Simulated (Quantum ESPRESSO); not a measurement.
Quantum ESPRESSO is run on Te₄Mo₃WSe₂S₂ (P3m1, 12 atoms in the cell), and the run fails. The aim is a self-consistent single point with DFT, PBEsol, plane waves, GBRV 1.5 ultrasoft (PBESOL) pseudopotentials.

Input as run:

```fortran
&control
   calculation = 'scf',
   prefix = 'scf',
   outdir = './out',
   pseudo_dir = './',
   verbosity = 'high',
   tprnfor = .true.,
   tstress = .true.,
/
&system
   ibrav = 4,
   celldm(1) = 6.4007373323,
   celldm(3) = 11.386380082729,
   nat = 12,
   ntyp = 5,
   ecutwfc = 40,
   ecutrho = 320,
   occupations = 'smearing',
   smearing = 'fd',
   degauss = 0.0099958,
   mixing_beta = 0.3,
/
&electrons
   conv_thr = 1.0e-11,
/
ATOMIC_SPECIES
Te   127.6000  te_pbesol_v1.uspp.F.UPF
Mo    95.9500  mo_pbesol_v1.uspp.F.UPF
W    183.8400  w_pbesol_v1.2.uspp.F.UPF
Se    78.9710  se_pbesol_v1.uspp.F.UPF
S     32.0600  s_pbesol_v1.4.uspp.F.UPF
ATOMIC_POSITIONS crystal
Te    0.6666666667    0.3333333333    0.3304900000
Te    0.6666666667    0.3333333333    0.7059000000
Te    0.6666666667    0.3333333333    0.2331400000
Te    0.6666666667    0.3333333333    0.6091300000
Mo    0.6666666667    0.3333333333    0.0939100000
Mo    0.6666666667    0.3333333333    0.4696600000
Mo    0.0000000000    0.0000000000    0.6575400000
W     0.0000000000    0.0000000000    0.2818200000
Se    0.0000000000    0.0000000000    0.0513000000
Se    0.0000000000    0.0000000000    0.1365300000
S     0.0000000000    0.0000000000    0.4308000000
S     0.0000000000    0.0000000000    0.5085300000
K_POINTS automatic
8 8 1  0 0 0
```

Log, with long lists cut:

```
     This program is part of the open-source Quantum ESPRESSO suite
     for quantum simulation of materials; please cite

 %%%%%%%%%%%%%%%%%%%%%%%%%%%%%%%%%%%%%%%%%%%%%%%%%%%%%%%%%%%%%%%%%%%%%%%%%%%%%%
     Error in routine  read_namelists (1):
      bad line in namelist &system: "   mixing_beta = 0.3," (error could be in the previous line)
 %%%%%%%%%%%%%%%%%%%%%%%%%%%%%%%%%%%%%%%%%%%%%%%%%%%%%%%%%%%%%%%%%%%%%%%%%%%%%%

     stopping ...
```

From the messages shown, name the fault and mend the input.

The fault is a keyword in the wrong namelist. Each namelist knows its own keys alone. To fix it, move `mixing_beta` from `&system` to `&electrons`. The program stopped before any SCF iteration.

The sound input it was made from differs as follows (the line removed stands in `&system`, the line added in `&electrons`):
```diff
-   mixing_beta = 0.3,
+   mixing_beta = 0.3,
```

With that input, the run converged in 41 iterations: free energy E − TS -11126.7613 eV; Fermi level (on the code's own zero) 5.97 eV; pressure -1.96 GPa; largest force (vector length) 0.358 eV/Å (DFT, PBEsol, plane waves, GBRV 1.5 ultrasoft (PBESOL) pseudopotentials).

On the sound input: the starting cell comes from a database of computed structures (which also holds hypothetical and non-ambient phases and stackings), without a prior relaxation at this level. Its lattice was rescaled by a random factor within 2.5 % of one. Spin polarisation is off. The cell holds a slab of four layers with vacuum along c, so the pressure is an average over slab and vacuum, not that of a bulk crystal.
